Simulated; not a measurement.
Start of a relaxation of ZnO-ML on WS2 (WS2 trigonal-prismatic (1H); facing Zn atop S, held by symmetry; ZnO-ML a predicted or substrate-bound sheet, here free; layers strained to one cell):

```xyz
5
Lattice="3.1594 0.0000 0.0000 -1.5797 2.7361 0.0000 0.0000 0.0000 24.4900" Properties=species:S:1:pos:R:3 pbc="T T T"
S      1.5797     0.9120     9.0000
W      0.0000     1.8241    10.5700
S      1.5797     0.9120    12.1400
Zn     1.5797     0.9120    15.4900
O      0.0000     1.8241    15.4900
```

Level of theory: PBE+D3(BJ) (plane waves to 420 eV, PAW). Scalar-relativistic, without spin–orbit coupling. Its k-point mesh 12×12×1, Fermi–Dirac width 0.01 eV. A dipole correction is on.

Held fixed: the whole cell; free forces relaxed under 0.012 eV/Å.

**Question.** What does it relax into, and how much energy is released?

**Answer.** The energy falls by 0.024 eV, and the end has space group P3m1, which the start had and the run cannot lower; the largest move of an atom within the cell is 0.223 Å (Zn4).

```xyz
5
Lattice="3.1594 0.0000 0.0000 -1.5797 2.7361 0.0000 0.0000 0.0000 24.4900" Properties=species:S:1:pos:R:3 pbc="T T T"
S      1.5797     0.9120     9.1257
W      0.0000     1.8241    10.7016
S      1.5797     0.9120    12.2735
Zn     1.5797     0.9120    15.2670
O      0.0000     1.8241    15.3221
```
